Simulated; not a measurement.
The reference is SnS$_{2}$ in the CdI2 type structure (space group P-3m1, No. 164; layered, stacked along the Cartesian z axis).

```
CELL_PARAMETERS angstrom
      3.66087     0.00000     0.00000
     -1.83044     3.17041     0.00000
      0.00000     0.00000     5.96417
ATOMIC_POSITIONS crystal
  Sn 0.00000 0.00000 0.00000
  S  0.33333 0.66667 0.24555
  S  0.66667 0.33333 0.75445
```

Cartesian axes are those of the cell as printed.

All numbers come from Kohn–Sham DFT with the r2SCAN+rVV10 functional, run with PAW and 500 eV plane waves, no spin-orbit coupling.

Strains are applied to the cell and any free atomic positions relax; under biaxial strain the out-of-plane vector relaxes too.

One change was made to it. Results:

The band gap goes up by 0.04 eV, from 1.76 eV to 1.80 eV; the gap character changes from indirect, Γ → L–M (33 % along) to indirect, k = (0, 0.100, 0.167) in the run's primitive reciprocal basis → L–M (33 % along); the width of the top valence band goes up by 0.08 eV, from 1.31 eV to 1.39 eV.

Q: Name the change that was made.
(A) isotropic strain −1.71 %
(B) biaxial strain −2.00 %, plane normal [001], relaxed out of plane
(C) uniaxial strain ε_zz = −4.68 %

A: B, biaxial strain −2.00 %, plane normal [001], relaxed out of plane. For comparison, the gap character in the other runs: uniaxial strain ε_zz = −4.68 % gives indirect, Γ → k = (0, 0.400, 1/3) in the run's primitive reciprocal basis; isotropic strain −1.71 % gives indirect, K–Γ (73 % along) → L–M (33 % along).

Stability against distortions was not tested.
